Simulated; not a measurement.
Input and output of a self-consistent single point for CuCl (F-43m, 2 atoms in the cell) (unnamed code).

Method: PBEsol, default PAW files made with PBE (plane waves; the unnamed code).

```
CELL_PARAMETERS angstrom
      0.00000     2.70500     2.70500
      2.70500     0.00000     2.70500
      2.70500     2.70500     0.00000
ATOMIC_POSITIONS crystal
  Cu 0.00000 0.00000 0.00000
  Cl 0.25000 0.25000 0.25000
```

Reference input (self-consistent single point, DFT, PBE, plane waves, default PAW files): kpoints.mp_grid.grid = 9 9 9; hamiltonian.xc = pbe; hamiltonian.pseudopotentials = {kind: paw} (the program's default PAW files); scf.occupations.method = fermi_dirac; scf.occupations.width = 0.05 eV. This run's input differs from it in these lines:

Unnamed-code input:
```diff
@@ -13,3 +13,3 @@
 hamiltonian:
-  xc: pbe
+  xc: pbesol
   pseudopotentials:
```

Output, abridged:

```
SCF iter   1: F=—  HF=-7650.293806 eV  |F-HF|=—  |Δ(HF+E_count)|=         —  Δρ=1.14e-2  dr2=3.33e-2  ethr=1.77e-3  ⟨swp⟩=5.5  Hψ=2987  notcnv=0
all-band conjugate gradients solve this SCF's bands
preconditioner: auto → none
SCF iter   2: F=—  HF=-7650.294829 eV  |F-HF|=—  |Δ(HF+E_count)|=   1.02e-3  Δρ=1.20e-2  dr2=3.50e-2  ethr=1.28e-4  ⟨swp⟩=2.0  Hψ=1426  notcnv=0
SCF iter   3: F=—  HF=-7650.285536 eV  |F-HF|=—  |Δ(HF+E_count)|=   9.29e-3  Δρ=3.25e-3  dr2=2.61e-3  ethr=1.28e-4  ⟨swp⟩=2.2  Hψ=958  notcnv=0
SCF iter   4: F=—  HF=-7650.285075 eV  |F-HF|=—  |Δ(HF+E_count)|=   4.61e-4  Δρ=7.51e-4  dr2=1.17e-4  ethr=1.00e-5  ⟨swp⟩=2.5  Hψ=1037  notcnv=0
SCF iter   5: F=—  HF=-7650.285083 eV  |F-HF|=—  |Δ(HF+E_count)|=   7.95e-6  Δρ=5.50e-5  dr2=8.09e-7  ethr=4.50e-7  ⟨swp⟩=2.2  Hψ=792  notcnv=0
SCF iter   6: F=—  HF=-7650.285073 eV  |F-HF|=—  |Δ(HF+E_count)|=   1.04e-5  Δρ=1.15e-5  dr2=3.32e-8  ethr=3.85e-10  ⟨swp⟩=6.2  Hψ=2820  notcnv=0
SCF iter   7: F=-7650.285073 eV  HF=-7650.285073 eV  |F-HF|=4.07e-10  |Δ(HF+E_count)|=   3.23e-8  Δρ=1.19e-6  dr2=4.06e-10  ethr=1.28e-10  ⟨swp⟩=2.1  Hψ=2012  notcnv=0
SCF 1 converged in 7 iterations: F = -7650.285073 eV  dr2 = 4.06e-10
Free energy (F): -7650.285073 eV
Internal energy: -7650.284997 eV  (E = F + TS)
E sigma→0 (E₀):  -7650.285035 eV
Entropy (-TS):   -0.000075 eV (-0.038 meV/atom)
Fermi energy:    7.503625 eV
--- Forces (eV/Å), atoms counted from 1 ---
  atom   1  Cu    -0.00000000     0.00000000     0.00000000
  atom   2  Cl    -0.00000000     0.00000000     0.00000000
--- Stress (GPa, compression-positive) ---
       -3.552664      -0.000000      -0.000000
       -0.000000      -3.552664       0.000000
       -0.000000       0.000000      -3.552664
  P = ⅓ Tr σ = -3.5527 GPa (-35.527 kbar)
  The stress holds the Pulay correction. Without it, at fixed plane waves, as pw.x and ABINIT print it: P = -3.6022 GPa
```

The run converged in 7 iterations. Against the reference run the pressure goes from 0.39 to -3.55 GPa and the gap on the mesh goes from 0.541 to 0.426 eV.

The starting cell has typed, rounded lattice constants, without a prior relaxation at this level. With a pressure of about -4 GPa the cell is away from its equilibrium volume at this level. The unnamed code's pressure includes its estimate of the finite-basis (Pulay) stress.
